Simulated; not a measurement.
Short convergence ladders for KMgH3 (Pm-3m, 5 atoms in the cell)

```yaml
crystal:
  lattice:
    - [3.96816, 0.00000, 0.00000]
    - [0.00000, 3.96816, 0.00000]
    - [0.00000, 0.00000, 3.96816]
  atoms:
    - { symbol: K, position: [0.00000, 0.00000, 0.00000] }
    - { symbol: Mg, position: [0.50000, 0.50000, 0.50000] }
    - { symbol: H, position: [0.50000, 0.00000, 0.50000] }
    - { symbol: H, position: [0.00000, 0.50000, 0.50000] }
    - { symbol: H, position: [0.50000, 0.50000, 0.00000] }
```

Base method: LDA (PW92), default PAW files made with PBE (plane waves).

Base settings: basis.ecutwfc = 420 eV; kpoints.mp_grid.grid = 6 6 6; hamiltonian.xc = lda; hamiltonian.pseudopotentials = {kind: paw} (the program's default PAW files); scf.occupations.method = fixed.

The count of work is k-points × plane waves × bands × iterations; it is no time. 

**Zone-centre phonons against the cutoff**

In this ladder: phonons.method = dfpt; phonons.dielectric = true; phonons.rigid_motions = translations.

The mesh stays at the base's, so the ladder's end is converged at best in this setting alone.

Frequencies are those of the unrelaxed cell, without the LO-TO term of polar crystals.

Only quantities that move along the ladder and can be compared are tabulated.

| basis.ecutwfc | highest zone-centre frequency (cm⁻¹) | lowest optical frequency (cm⁻¹) |
|---|---|---|
| 210 eV | 1189.8 | 190.0 |
| 250 eV | 1197.7 | 182.0 |
| 295 eV | 1206.2 | 185.0 |
| 355 eV | 1199.1 | 184.8 |
| 420 eV | 1198.1 | 184.3 |
| 505 eV | 1198.0 | 184.4 |
| 630 eV | 1198.0 | 184.4 |

Coarsest basis.ecutwfc that holds the highest zone-centre frequency within 2 cm⁻¹ of the last step, with all finer ones: 355 eV; the step before is off by 8.2 cm⁻¹.

Coarsest basis.ecutwfc that holds the lowest optical frequency within 2 cm⁻¹ of the last step, with all finer ones: 295 eV; the step before is off by 2.4 cm⁻¹.

**The dielectric constant against the mesh**

In this ladder: dielectric = true; dielectric.field_mesh = kpoints.

Only quantities that move along the ladder and can be compared are tabulated.

| kpoints.mp_grid.grid | largest Born charge (mean of the diagonal) (e) | mean ε∞ |
|---|---|---|
| 2 2 2 | 1.898 | 3.467 |
| 3 3 3 | 1.873 | 3.733 |
| 4 4 4 | 1.869 | 3.774 |
| 5 5 5 | 1.868 | 3.789 |
| 7 7 7 | 1.868 | 3.792 |
| 8 8 8 | 1.868 | 3.792 |
| 10 10 10 | 1.868 | 3.792 |
| 12 12 12 | 1.868 | 3.792 |
| 15 15 15 | 1.868 | 3.792 |

Coarsest kpoints.mp_grid.grid that holds the mean ε∞ within 0.01 of the last step, with all finer ones: 5 5 5; the step before is off by 0.019.

Coarsest kpoints.mp_grid.grid that holds the largest Born charge (mean of the diagonal) within 0.01 e of the last step, with all finer ones: 3 3 3; the step before is off by 0.030 e.

**The size of the supercell around a displaced atom**

On KMgH3 (Pm-3m, 5 atoms in the cell), and larger cells.

In this ladder: scf.occupations.method = fermi_dirac; scf.occupations.width = 0.05 eV.

Steps: 1 x 1 x 1 supercell, one Mg atom moved by 0.02 angstrom along z; 2 x 1 x 1 supercell, one Mg atom moved by 0.02 angstrom along z; then 2 x 2 x 1, 2 x 2 x 2, 3 x 2 x 2 and 3 x 3 x 2, with the mesh thinned in proportion. Along z, the direction of the displacement, the supercell is never more than two cells thick, so the last steps test convergence only sideways.

Only quantities that move along the ladder and can be compared are tabulated.

```csv
atoms,largest change of a force by the displacement (eV/Å),count of work / last
5,0.0962,0.020
10,0.0972,0.066
20,0.0982,0.099
40,0.1250,0.20
60,0.1249,0.59
90,0.1249,1.0
```

Smallest size that holds the largest change of a force by the displacement within 0.002 eV/Å of the last step, with all finer ones: 40, at 0.20 of the last step's count of work; the step before is off by 0.027 eV/Å.

On the base run: the starting cell comes from a database of computed structures (which also holds hypothetical and non-ambient phases and stackings), without a prior relaxation at this level. Its lattice was rescaled by up to half a per cent.

Keys are those of the program.
